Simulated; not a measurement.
CaBi2: element substitutions

Start from CaBi$_{2}$ (space group Cmcm, No. 63; a cell from a computed database, its experimental status unchecked).

```xyz
6
Lattice="2.3682 -8.5775 0.0000 2.3682 8.5775 0.0000 0.0000 0.0000 4.5132" Properties=species:S:1:pos:R:3 pbc="T T T"
Ca     2.3682    -6.8474     1.1283
Ca     2.3682     6.8474     3.3849
Bi     2.3682    -1.0994     1.1283
Bi     2.3682     1.0994     3.3849
Bi     2.3682     4.1667     1.1283
Bi     2.3682    -4.1667     3.3849
```

Each row replaces one element on all its sites; cell and atoms are relaxed.

Computed with an electronic-structure code, r2SCAN+rVV10, PAW, cutoff 500 eV, scalar-relativistic without spin-orbit coupling.

```json
[
 {"case": "base", "volume per atom": "30.56 Å³", "band gap": "zero"},
 {"case": "Bi → Pt", "volume per atom": "?", "band gap": "zero"},
 {"case": "Bi → H", "volume per atom": "12.44 Å³", "band gap": "?"},
 {"case": "Bi → Ir", "volume per atom": "16.87 Å³", "band gap": "zero"}
]
```

Task: Complete the table.

Result: 
- Bi → Pt, volume per atom: 17.72 Å³
- Bi → H, band gap: 2.87 eV

No phonon test of stability was made. As relaxed here, CaPt2 and CaIr2 are hypothetical phases, not in the database extracts checked. For CaH2 in this form, whether it has been made was not checked. The final runs are not spin-polarised. CaPt2 and CaIr2 both shortened markedly along the long axis on relaxing and may have left the parent's structure type, though they keep its space group. CaIr2 has a high density of states at the Fermi level and may be magnetic at this level.
